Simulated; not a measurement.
A self-consistent single point of BiTeBr (P3m1, 3 atoms in the cell) with the unnamed code.

Method of the run: PBEsol, default PAW files made with PBE (plane waves; the unnamed code).

The change in words: lattice scaled by 0.98; kpoints.mp_grid.grid: 7 7 4 → 16 16 9. Reference geometry:
```yaml
crystal:
  lattice:
    - [4.29670, 0.00000, 0.00000]
    - [-2.14835, 3.72105, 0.00000]
    - [0.00000, 0.00000, 6.78735]
  atoms:
    - { symbol: Bi, position: [0.00000, 0.00000, 0.01352] }
    - { symbol: Te, position: [0.33333, 0.66667, 0.26093] }
    - { symbol: Br, position: [0.66667, 0.33333, 0.73292] }
```

Reference input (self-consistent single point, DFT, PBEsol, plane waves, default PAW files made with PBE): basis.ecutwfc = 420 eV; kpoints.mp_grid.grid = 7 7 4; hamiltonian.xc = pbesol; hamiltonian.pseudopotentials = {kind: paw} (the program's default PAW files); scf.occupations.method = fermi_dirac; scf.occupations.width = 0.01 eV. This run's input differs from it in these lines:

Unnamed-code input:
```diff
@@ -3,9 +3,9 @@
   lattice:
-    - [4.296701, 0.000000, 0.000000]
-    - [-2.148351, 3.721052, 0.000000]
-    - [0.000000, 0.000000, 6.787347]
+    - [4.210767, 0.000000, 0.000000]
+    - [-2.105384, 3.646631, 0.000000]
+    - [0.000000, 0.000000, 6.651600]
   atoms:
-    - { symbol: Bi, position_ang: [0.000000, 0.000000, 0.091745] }
-    - { symbol: Te, position_ang: [-0.000002, 2.480703, 1.771022] }
-    - { symbol: Br, position_ang: [2.148352, 1.240349, 4.974582] }
+    - { symbol: Bi, position_ang: [0.000000, 0.000000, 0.089910] }
+    - { symbol: Te, position_ang: [-0.000002, 2.431089, 1.735602] }
+    - { symbol: Br, position_ang: [2.105385, 1.215542, 4.875091] }
 basis:
@@ -13,3 +13,3 @@
 kpoints:
-  mp_grid: { grid: [7, 7, 4] }
+  mp_grid: { grid: [16, 16, 9] }
 hamiltonian:
```

Output, abridged:

```
SCF iter   1: F=—  HF=-21881.342288 eV  |F-HF|=—  |Δ(HF+E_count)|=         —  Δρ=1.94e-3  dr2=6.40e-3  ethr=1.77e-3  ⟨swp⟩=7.7  Hψ=28707  notcnv=0
all-band conjugate gradients solve this SCF's bands
preconditioner: auto → Resta (q_TF=auto, 2.314 Å⁻¹)
SCF iter   2: F=—  HF=-21881.339911 eV  |F-HF|=—  |Δ(HF+E_count)|=   2.38e-3  Δρ=1.07e-3  dr2=1.14e-3  ethr=1.69e-5  ⟨swp⟩=3.0  Hψ=12075  notcnv=0
   [... lines left out ...]
SCF iter   4: F=—  HF=-21881.340062 eV  |F-HF|=—  |Δ(HF+E_count)|=   5.54e-5  Δρ=1.25e-4  dr2=2.34e-5  ethr=3.43e-7  ⟨swp⟩=2.3  Hψ=7037  notcnv=0
SCF iter   5: F=—  HF=-21881.340094 eV  |F-HF|=—  |Δ(HF+E_count)|=   3.21e-5  Δρ=2.61e-5  dr2=9.39e-7  ethr=6.16e-8  ⟨swp⟩=2.4  Hψ=8291  notcnv=0
SCF iter   6: F=—  HF=-21881.340095 eV  |F-HF|=—  |Δ(HF+E_count)|=   1.26e-6  Δρ=1.24e-5  dr2=2.77e-7  ethr=2.47e-9  ⟨swp⟩=2.0  Hψ=9828  notcnv=0
SCF iter   7: F=-21881.340095 eV  HF=-21881.340095 eV  |F-HF|=3.10e-8  |Δ(HF+E_count)|=   1.84e-7  Δρ=2.90e-6  dr2=1.82e-8  ethr=2.63e-10  ⟨swp⟩=6.2  Hψ=24985  notcnv=0
SCF 1 converged in 7 iterations: F = -21881.340095 eV  dr2 = 1.82e-8
Free energy (F): -21881.340095 eV
Internal energy: -21881.340095 eV  (E = F + TS)
E sigma→0 (E₀):  -21881.340095 eV
Fermi energy:    7.054179 eV
--- Forces (eV/Å), atoms counted from 1 ---
  atom   1  Bi    -0.00000000     0.00000000    -0.82729934
  atom   2  Te     0.00000000     0.00000000     0.92819257
  atom   3  Br     0.00000000     0.00000000    -0.10085835
--- Stress (GPa, compression-positive) ---
        2.352047      -0.000000       0.000000
       -0.000000       2.352047      -0.000000
        0.000000       0.000000       2.427267
  P = ⅓ Tr σ = 2.3771 GPa (23.771 kbar)
  The stress holds the Pulay correction. Without it, at fixed plane waves, as pw.x and ABINIT print it: P = 2.3531 GPa
```

The run converged in 7 iterations. Against the reference run the free energy goes up by 11.8 meV/atom, the pressure goes from -0.42 to 2.38 GPa, the largest force goes from 0.515 to 0.928 eV/Å and the gap on the mesh goes from 1.196 to 1.142 eV. The two gaps aren't sampled alike: the reference's lies at A (0, 0, 1/2), which the 7 × 7 × 4 mesh holds and the 16 × 16 × 9 mesh, odd along the third axis, misses. Their difference thus isn't the effect of the compression alone.

The starting cell comes from a database of computed structures (which also holds hypothetical and non-ambient phases and stackings), without a prior relaxation at this level. Its lattice was rescaled by up to half a per cent. One atom was moved a little off its site on purpose. For this run, on top of that: lattice scaled by 0.98. Spin-orbit coupling is off. The unnamed code's pressure includes its estimate of the finite-basis (Pulay) stress.

Cost on one core of a shared machine: roughly 50 s.
